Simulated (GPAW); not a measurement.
Input and output of a self-consistent single point for Cl (P1, 4 atoms in the cell) (GPAW).

Level of theory: PBEsol, GPAW PAW datasets PBEsol (made by gpaw-setup) (plane waves; GPAW).

```
Cl
1.0
    2.24000    -3.12000     0.00000
    2.24000     3.12000     0.00000
    0.00000     0.00000     8.26000
Cl
4
Direct
  0.87731   0.88016   0.89943
  0.62048   0.61789   0.39772
  0.38146   0.37820   0.60284
  0.12075   0.12376   0.10000
```

Reference input (self-consistent single point, DFT PBE, plane waves, GPAW PAW datasets PBE (gpaw-data 1.0.1)): mode = pw; ecut = 550 eV; xc = PBE; kpts = 7 7 3; mesh shift (steps) = 0 0 0; occupations.name = fermi-dirac; occupations.width = 0.02 eV; nbands = -4; convergence.forces = 0.001 eV/Å; convergence.bands = -2; symmetry.symmorphic = false; symmetry.tolerance = 0.0005. This run's input differs from it in these lines:

```diff
@@ -15,3 +15,3 @@
 calc = GPAW(mode=PW(550),
-            xc='PBE',
+            xc='PBEsol',
             kpts=(7, 7, 3),
```

Its files differ too (potentials: GPAW PAW datasets PBEsol (made by gpaw-setup)).

Log, with long lists cut:

```
     iter     time        total  log10-change:
                         energy   eigst   dens  force
iter:   1 --:--:--    -8.218367   +0.26
iter:   2 --:--:--    -8.225663   -1.10  -1.04
iter:   3 --:--:--    -7.832840   -1.63  -1.08
iter:   4 --:--:--    -7.774936   -1.74  -1.41
iter:   5 --:--:--    -7.757184   -2.14  -1.99
iter:   6 --:--:--    -7.754178   -3.80  -2.11
iter:   7 --:--:--    -7.758866c  -3.56  -2.20
iter:   8 --:--:--    -7.750326c  -2.75  -2.08
iter:   9 --:--:--    -7.750325c  -4.41  -3.17
iter:  10 --:--:--    -7.750514c  -4.49  -3.27
iter:  11 --:--:--    -7.750361c  -4.09  -2.93
   [... lines left out ...]
iter:  16 --:--:--    -7.750295c  -5.92  -4.03c
iter:  17 --:--:--    -7.750293c  -6.32  -3.90
iter:  18 --:--:--    -7.750293c  -7.06  -4.44c
iter:  19 --:--:--    -7.750293c  -7.19  -4.27c
iter:  20 --:--:--    -7.750293c  -8.34c -4.78c
iter:  21 --:--:--    -7.750293c  -9.12c -4.81c -2.74
iter:  22 --:--:--    -7.750293c  -8.43c -4.86c -2.44
iter:  23 --:--:--    -7.750293c  -8.87c -4.84c -2.59
iter:  24 --:--:--    -7.750293c  -9.02c -4.99c -2.85
iter:  25 --:--:--    -7.750293c  -9.47c -5.04c -2.87
iter:  26 --:--:--    -7.750293c  -8.94c -5.07c -2.70
iter:  27 --:--:--    -7.750293c -10.15c -5.63c -3.24c
Converged after 27 iterations.

Dipole moment: (0.049596, 0.202859, -0.061711) |e|*Ang

Energy contributions relative to reference atoms: (reference = -50144.416757)

Kinetic:         +5.695232
Potential:       -4.558213
External:        +0.000000
XC:              -9.017566
Entropy (-ST):   -0.000000
Local:           +0.130255
SIC:             +0.000000
--------------------------
Free energy:     -7.750293
Extrapolated:    -7.750293

Showing only first 2 kpts
 Kpt  Band  Eigenvalues  Occupancy
  0    12     -0.25413    2.00000
  0    13     -0.15753    2.00000
  0    14      2.33400    0.00000
  0    15      3.04805    0.00000

  1    12     -0.23025    2.00000
  1    13     -0.18198    2.00000
  1    14      2.43585    0.00000
  1    15      2.81175    0.00000

Fermi level: 1.19350

Gap: 2.492 eV
Transition (v -> c):
   [... lines left out ...]
Energy (eV): -7.750293

Forces in eV/Ang:
  0 Cl   -0.22695   -0.00218   -0.48255
  1 Cl    0.02874    0.00121   -0.12112
  2 Cl   -0.02988    0.00291    0.11977
  3 Cl    0.22806   -0.00194    0.48392

Stress tensor:
     0.002721     0.000002    -0.003239
     0.000002    -0.000032    -0.000004
    -0.003239    -0.000004    -0.000081
Stress (GPa, Voigt): [ 4.360e-01 -5.200e-03 -1.300e-02 -7.000e-04 -5.189e-01  3.000e-04]
```

The run converged in 27 iterations. GPAW prints stress with tension positive. Against the reference run the pressure goes from 1.39 to -0.14 GPa, the largest force goes from 0.710 to 0.535 eV/Å and the gap on the mesh goes from 2.558 to 2.492 eV.

The starting cell has typed, rounded lattice constants, without a prior relaxation at this level. Its atoms were displaced at random from the sites of space group no. 64.
